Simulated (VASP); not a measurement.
# CuCl: energy against volume

CuCl (zinc blende, F-43m, 19.872 Å³/atom and stress up to 0.21 GPa in the relaxed cell, cube axes along x, y and z) under an equal strain ε along all three axes. PBE in VASP (plane waves, PAW), 480 eV, 10×10×10 Γ-centred mesh, Gaussian smearing 0.05 eV; ions are relaxed, or left where forces stay under 0.02 eV/Å, within the symmetry of each cell.

Here V stands for volume and E for E less E0.

| volume (Å³/atom) | E less E0 (meV/atom) | pressure (GPa) |
|---|---|---|
| 18.7031 | 14.85 | 3.71 |
| 18.9909 | 8.71 | 2.72 |
| 19.2815 | 4.25 | 1.80 |
| 19.5751 | 1.40 | 0.94 |
| 19.8717 | 0.00 | 0.21 |
| 20.1713 | 0.03 | -0.52 |
| 20.4739 | 1.35 | -1.19 |
| 20.7794 | 3.91 | -1.80 |
| 21.0880 | 7.65 | -2.37 |
| 21.7144 | ? | ? |

The 9 complete rows are fitted with the third-order Birch-Murnaghan form, a cubic in V^(-2/3), E against V. With u = V^(-2/3) - 0.136, the rows have u = 0.005925, 0.004487, 0.003072, 0.001678, 0.000304, -0.001049, -0.002382, -0.003694, -0.004988. Least squares gives E = -0.110 + 264.0·u + 372342·u² + 1548934·u³. Residuals (row less fit): 0.002, -0.001, -0.010, 0.011, -0.005, 0.009, -0.003, -0.008, 0.005; standard error 0.009 (degrees of freedom: 5). Its minimum lies at u = -0.000355, so V0 = (0.135645)^(-3/2) = 20.02. There d²E/du² = 741400 and d³E/du³ = 9294000, so B0 = (4/9) × 20.02^(-7/3) × 741400 × 0.160218 = 48.5 GPa (the last factor turns the table's units into GPa), and B0' = 4 + (2/3) × 0.135645 × (9294000)/741400 = 5.1. B0' rests on the cubic coefficient alone and has a standard error of 0.1 from these residuals.

**Question.** Predict the withheld E at V = 21.7144 from the fit, and compare with the calculation.

**Answer.** u = -0.007520, so E = -0.110 + 264.0 × (-0.007520) + 372342 × (-0.007520)² + 1548934 × (-0.007520)³ = 18.302 meV/atom. The calculation gives 18.32 meV/atom, 0.018 meV/atom above the prediction (0.1 % of the range of E in the table). The row lies outside the fitted rows, so this is an extrapolation. From the scatter of the fitted rows alone, a prediction at this place has a standard error of 0.037 meV/atom, so the miss is 0.5 times that.

Other structures, which can take over under pressure, weren't tried. The same form fitted to the pressure column gives B0' = 5.0; series where the two differ by over 0.4 aren't shown. Rows are the converged runs of the series near zero and its far end, less any whose ions stayed unrelaxed beside relaxed ones; series whose fitted rows scatter by over a few per cent of the range, as at a crossing or softening among them, aren't shown in this form.
